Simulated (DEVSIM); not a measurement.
## Schottky contact on n-type InP

Structure: Schottky contact on n-type InP, at 300 K.

| layer (left to right) | material | thickness (μm) | Nd (cm⁻³) | τn (s) | τp (s) |
|---|---|---|---|---|---|
| 1 | InP | 2.40 | 3.5e16 | 7.5e-8 | 7.5e-8 |

Left contact: Schottky, work function 5.28 eV, emission velocity 3.9e6 cm/s. Right contact: ohmic. Voltage is applied to the left contact. Recombination: SRH at mid-gap. Mobility is constant in doping.

This is a model device: material constants are rounded textbook-type values typed into the input, and sizes, dopings and lifetimes were drawn at random. Values at 300 K.

| parameter | InP |
|---|---|
| gap (eV) | 1.344 |
| affinity (eV) | 4.38 |
| permittivity | 12.5 |
| Nc (cm⁻³) | 5.7e17 |
| Nv (cm⁻³) | 1.1e19 |
| μn (cm²/Vs) | 5200 |
| μp (cm²/Vs) | 170 |

DEVSIM, 1D drift-diffusion, Boltzmann statistics, complete ionisation; no tunnelling, impact ionisation, image-force lowering or self-heating. Metal contacts follow the ideal Schottky-Mott rule: no Fermi-level pinning, no interface dipoles.

```yaml
potential_step_across_the_device_at_zero_bias: 0.828 V
largest_field_in_the_device_at_zero_bias: 90000 V/cm
Dark forward voltage at 1 A/cm²: 0.570 V
Dark forward voltage at 100 A/cm²: 0.690 V
```

Small-signal capacitance in reverse bias (quasi-static):

| V (V) | C (nF/cm²) |
|---|---|
| -0.1 | 58.6 |
| -0.25 | 54.3 |
| -0.5 | 48.8 |
| -0.75 | 44.7 |
| -1 | 41.5 |
| -1.5 | 36.7 |
| -2 | 33.3 |
| -2.5 | 30.7 |
| -3.25 | 27.7 |
| -4 | 25.4 |
| -5 | 23.1 |

Dark forward current:

```csv
V (V),J (A/cm²)
0.05,1.6e-9
0.10,1.3e-8
0.15,8.9e-8
0.20,6.1e-7
0.25,4.2e-6
0.30,2.9e-5
0.35,0.00020
0.40,0.0014
0.45,0.0097
0.50,0.067
0.55,0.46
0.60,3.2
0.65,22
0.70,140
0.75,810
0.80,2900
```
